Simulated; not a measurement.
# Nearest Ag–Ag distance (Å) in related cells

A. Ag (fcc, Fm-3m)
B. Ag2O (Pn-3m)

Plane-wave PAW calculations with the program, its default PAW set. Each column's cells are at rest at that level. No structure search was made; lower ones may exist. Mean over the atoms of the rarer kind, with the range where they differ.

```json
[
 {"cell": "A", "PBE": "2.933"},
 {"cell": "B", "PBE": "3.403"}
]
```

With PBE the value of B exceeds that of A by 0.47 Å.
